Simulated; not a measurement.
Consider F vacancy in RbAlF4 (P4/mmm), charge state +1. Method: PBE, PAW (plane waves to 420 eV).

Cell of 108 host sites held at the relaxed PBE lattice; the Γ point alone; Fermi-Dirac width 0.01 eV, spin-restricted; finite-size errors left in. Static, classical nuclei. The charge state is imposed; whether it is stable for some Fermi level was not computed. Forms of the defect that were not tried may lie lower.

One image of a converged migration path:

```yaml
crystal:
  lattice:
    - [11.15734, 0.00000, 0.00000]
    - [0.00000, 11.15734, 0.00000]
    - [0.00000, 0.00000, 12.81145]
  atoms:
    - { symbol: Rb, position: [0.00308, 0.00012, 0.99180] }
    - { symbol: Rb, position: [0.00377, 0.99864, 0.50826] }
    - { symbol: Rb, position: [0.00189, 0.33701, 0.99153] }
    - { symbol: Rb, position: [0.00539, 0.33807, 0.50508] }
    - { symbol: Rb, position: [0.99782, 0.66748, 0.00035] }
    - { symbol: Rb, position: [0.99742, 0.66823, 0.50484] }
    - { symbol: Rb, position: [0.33710, 0.00179, 0.99534] }
    - { symbol: Rb, position: [0.33511, 0.99978, 0.50724] }
    - { symbol: Rb, position: [0.33391, 0.33749, 0.99221] }
    - { symbol: Rb, position: [0.33683, 0.33521, 0.50783] }
    - { symbol: Rb, position: [0.33240, 0.66826, 0.99790] }
    - { symbol: Rb, position: [0.33303, 0.66658, 0.50258] }
    - { symbol: Rb, position: [0.66844, 0.99489, 0.98950] }
    - { symbol: Rb, position: [0.66563, 0.99455, 0.50348] }
    - { symbol: Rb, position: [0.66634, 0.33566, 0.99187] }
    - { symbol: Rb, position: [0.66660, 0.33560, 0.50711] }
    - { symbol: Rb, position: [0.66473, 0.66531, 0.00316] }
    - { symbol: Rb, position: [0.66544, 0.66480, 0.49613] }
    - { symbol: Al, position: [0.18278, 0.17290, 0.24974] }
    - { symbol: Al, position: [0.16799, 0.16701, 0.74967] }
    - { symbol: Al, position: [0.16231, 0.50442, 0.24957] }
    - { symbol: Al, position: [0.16810, 0.50086, 0.74960] }
    - { symbol: Al, position: [0.15862, 0.83904, 0.24829] }
    - { symbol: Al, position: [0.16825, 0.83321, 0.74873] }
    - { symbol: Al, position: [0.50333, 0.16337, 0.25105] }
    - { symbol: Al, position: [0.50138, 0.16710, 0.75009] }
    - { symbol: Al, position: [0.49479, 0.49636, 0.24969] }
    - { symbol: Al, position: [0.50163, 0.50111, 0.74976] }
    - { symbol: Al, position: [0.49445, 0.83212, 0.25159] }
    - { symbol: Al, position: [0.50156, 0.83335, 0.75092] }
    - { symbol: Al, position: [0.82492, 0.16296, 0.25067] }
    - { symbol: Al, position: [0.83432, 0.16721, 0.75038] }
    - { symbol: Al, position: [0.83017, 0.49710, 0.24782] }
    - { symbol: Al, position: [0.83459, 0.50100, 0.74853] }
    - { symbol: Al, position: [0.82704, 0.82859, 0.24970] }
    - { symbol: Al, position: [0.83461, 0.83335, 0.74971] }
    - { symbol: F, position: [0.18242, 0.17226, 0.38685] }
    - { symbol: F, position: [0.16970, 0.16543, 0.88887] }
    - { symbol: F, position: [0.16044, 0.51045, 0.38783] }
    - { symbol: F, position: [0.16671, 0.50296, 0.88867] }
    - { symbol: F, position: [0.15870, 0.84744, 0.38502] }
    - { symbol: F, position: [0.16716, 0.83259, 0.88784] }
    - { symbol: F, position: [0.49076, 0.16578, 0.38907] }
    - { symbol: F, position: [0.49915, 0.16897, 0.88942] }
    - { symbol: F, position: [0.49843, 0.49512, 0.38836] }
    - { symbol: F, position: [0.50238, 0.50012, 0.88895] }
    - { symbol: F, position: [0.49171, 0.83027, 0.39035] }
    - { symbol: F, position: [0.49942, 0.83273, 0.89028] }
    - { symbol: F, position: [0.88712, 0.16376, 0.37406] }
    - { symbol: F, position: [0.83434, 0.16873, 0.89052] }
    - { symbol: F, position: [0.83028, 0.49359, 0.38638] }
    - { symbol: F, position: [0.83506, 0.50258, 0.88751] }
    - { symbol: F, position: [0.83253, 0.82909, 0.38837] }
    - { symbol: F, position: [0.83802, 0.83041, 0.88874] }
    - { symbol: F, position: [0.15941, 0.18244, 0.11410] }
    - { symbol: F, position: [0.16657, 0.16862, 0.61051] }
    - { symbol: F, position: [0.16531, 0.49681, 0.11135] }
    - { symbol: F, position: [0.16981, 0.49896, 0.61047] }
    - { symbol: F, position: [0.16380, 0.85517, 0.11187] }
    - { symbol: F, position: [0.16966, 0.83314, 0.60924] }
    - { symbol: F, position: [0.52131, 0.16108, 0.11342] }
    - { symbol: F, position: [0.50433, 0.16542, 0.61093] }
    - { symbol: F, position: [0.49395, 0.49825, 0.11099] }
    - { symbol: F, position: [0.50111, 0.50166, 0.61053] }
    - { symbol: F, position: [0.49386, 0.83266, 0.11312] }
    - { symbol: F, position: [0.50393, 0.83443, 0.61187] }
    - { symbol: F, position: [0.86352, 0.15904, 0.12043] }
    - { symbol: F, position: [0.83246, 0.16586, 0.61031] }
    - { symbol: F, position: [0.82949, 0.49348, 0.10901] }
    - { symbol: F, position: [0.83372, 0.49901, 0.60919] }
    - { symbol: F, position: [0.82512, 0.83497, 0.11112] }
    - { symbol: F, position: [0.83096, 0.83682, 0.61065] }
    - { symbol: F, position: [0.16794, 0.00029, 0.74840] }
    - { symbol: F, position: [0.14946, 0.33214, 0.25721] }
    - { symbol: F, position: [0.16797, 0.33374, 0.75179] }
    - { symbol: F, position: [0.17181, 0.67303, 0.24246] }
    - { symbol: F, position: [0.16824, 0.66700, 0.74759] }
    - { symbol: F, position: [0.51135, 0.99876, 0.25403] }
    - { symbol: F, position: [0.50137, 0.00052, 0.75232] }
    - { symbol: F, position: [0.49345, 0.32817, 0.24757] }
    - { symbol: F, position: [0.50130, 0.33386, 0.74851] }
    - { symbol: F, position: [0.48663, 0.66446, 0.25096] }
    - { symbol: F, position: [0.50128, 0.66718, 0.75035] }
    - { symbol: F, position: [0.82185, 0.99870, 0.25335] }
    - { symbol: F, position: [0.83479, 0.00077, 0.75278] }
    - { symbol: F, position: [0.84031, 0.32737, 0.24707] }
    - { symbol: F, position: [0.83472, 0.33364, 0.74950] }
    - { symbol: F, position: [0.82501, 0.66268, 0.24669] }
    - { symbol: F, position: [0.83508, 0.66717, 0.74593] }
    - { symbol: F, position: [0.11909, 0.02543, 0.24995] }
    - { symbol: F, position: [0.00089, 0.16708, 0.75045] }
    - { symbol: F, position: [0.99677, 0.50807, 0.24665] }
    - { symbol: F, position: [0.00137, 0.50003, 0.74754] }
    - { symbol: F, position: [0.99395, 0.82618, 0.24525] }
    - { symbol: F, position: [0.00147, 0.83417, 0.74624] }
    - { symbol: F, position: [0.33852, 0.15245, 0.23476] }
    - { symbol: F, position: [0.33479, 0.16711, 0.74754] }
    - { symbol: F, position: [0.32742, 0.49062, 0.25238] }
    - { symbol: F, position: [0.33491, 0.49997, 0.75098] }
    - { symbol: F, position: [0.32554, 0.85347, 0.25094] }
    - { symbol: F, position: [0.33490, 0.83407, 0.74925] }
    - { symbol: F, position: [0.66983, 0.17348, 0.26888] }
    - { symbol: F, position: [0.66797, 0.16731, 0.75240] }
    - { symbol: F, position: [0.66257, 0.49262, 0.24773] }
    - { symbol: F, position: [0.66806, 0.49992, 0.74900] }
    - { symbol: F, position: [0.66102, 0.82373, 0.25366] }
    - { symbol: F, position: [0.66809, 0.83442, 0.75386] }
```
Cell charge +1.

Problem. Which atoms (counted from 1) feel the largest forces?

Solution. 
```tsv
atom	element	Fx	Fy	Fz (eV/Å)
90	F	0.27	-0.24	0.00
49	F	0.10	0.00	-0.05
55	F	-0.09	-0.04	0.01
59	F	-0.01	-0.07	-0.05
41	F	-0.01	-0.06	0.03
```
